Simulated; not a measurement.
Start from BP in the zinc blende structure (space group F-43m, No. 216).

```xyz
2
Lattice="0.0000 2.2601 2.2601 2.2601 0.0000 2.2601 2.2601 2.2601 0.0000" Properties=species:S:1:pos:R:3 pbc="T T T"
B      0.0000     0.0000     0.0000
P      1.1300     1.1300     1.1300
```

Cartesian axes are those of the cell as printed.

Calculations: PBEsol, PAW, 420 eV (scalar-relativistic without spin-orbit coupling).

Base values:

```
Quantity               Value
-------------------  -------
Smallest direct gap  3.38 eV
```

Now apply this change: tensile biaxial strain of 0.42 % in the plane normal to [111], as in epitaxy on a mismatched substrate; the out-of-plane cell vector and the atoms relax.

Task: Estimate the effect on the smallest direct gap.

Result: The smallest direct gap falls by 0.07 eV to 3.31 eV.

Task: Predict the new out-of-plane strain.

Result: The out-of-plane strain comes out as -0.09 %.

Task: What happens to the in-plane stress?

Result: The mean in-plane stress (compression positive) amounts to -1.9 GPa.

Task: What does the calculation give for the energy relative to the base after the change?

Result: The energy grows by 0.6 meV/atom.

No phonon test of stability was made.
